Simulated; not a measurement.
Consider the reaction energy. Reaction: 2 B6P (R-3m) → 2 BP (zinc blende) + 10 B (R-3m). A negative value means that the right-hand side lies lower.

BP (zinc blende, F-43m), 2 atoms in the cell, k-point mesh 14×14×14 on the run's own vectors.
```
BP
1.0
    0.00000     2.27404     2.27404
    2.27404     0.00000     2.27404
    2.27404     2.27404     0.00000
B P
1 1
Direct
  0.00000   0.00000   0.00000
  0.75000   0.75000   0.75000
```

B (R-3m), 12 atoms in the cell, k-point mesh 8×8×8 on the run's own vectors. Conventional cell: a = 4.8984 Å, b = 4.8984 Å, c = 12.5457 Å, α = 90.00°, β = 90.00°, γ = 120.00°.

B6P (R-3m), 14 atoms in the cell; this is a cell whose start was taken from, or built on, an entry of a structure database, and that this text hasn't matched to a measured one, k-point mesh 8×8×8 on the run's own vectors.
```xyz
14
Lattice="2.9968 1.7302 3.9503 -2.9968 1.7302 3.9503 0.0000 -3.4604 3.9503" Properties=species:S:1:pos:R:3 pbc="T T T"
B     -1.6004    -0.9240     7.5637
B      1.6004     0.9240     4.2872
B      0.0000     1.8479     7.5637
B      0.0000    -1.8479     4.2872
B      1.6004    -0.9240     7.5637
B     -1.6004     0.9240     4.2872
B     -0.9395    -0.5424    10.4597
B      0.9395     0.5424     1.3912
B      0.0000     1.0849    10.4597
B      0.0000    -1.0849     1.3912
B      0.9395    -0.5424    10.4597
B     -0.9395     0.5424     1.3912
P      0.0000     0.0000     7.0517
P      0.0000     0.0000     4.7992
```

All numbers come from an electronic-structure code, plane waves with PAW, its PAW set soft_1, cutoff 420 eV. The structures are at rest with PBE; other levels are single points on them. HSE06 runs on coarser k-point meshes, mended by the PBE difference between the two meshes. Neutral cells; Fermi-Dirac smearing of at most 0.05 eV in the solids, energies taken to zero width. The lattices are those relaxed with PBE, so at other levels the solids can be strained, which adds to the spread. A dispersion term (D3(BJ), or D4 for r2SCAN) was computed beside these levels and is taken off wherever the name lacks it. Nuclei at rest; no vibrational terms. The structures are the rest points that the relaxations reached, not proven lowest.

Task: Give the value at the level PBE.

Result: 2.43 eV, for 2 B6P (R-3m) → 2 BP (zinc blende) + 10 B (R-3m).

Task: What do the other levels give, and how wide is the spread?

Result: 
```csv
Functional,value (eV),less PBE
HSE06,2.60,0.17
```

The levels shown span 0.17 eV, from PBE (2.43) to HSE06 (2.60).
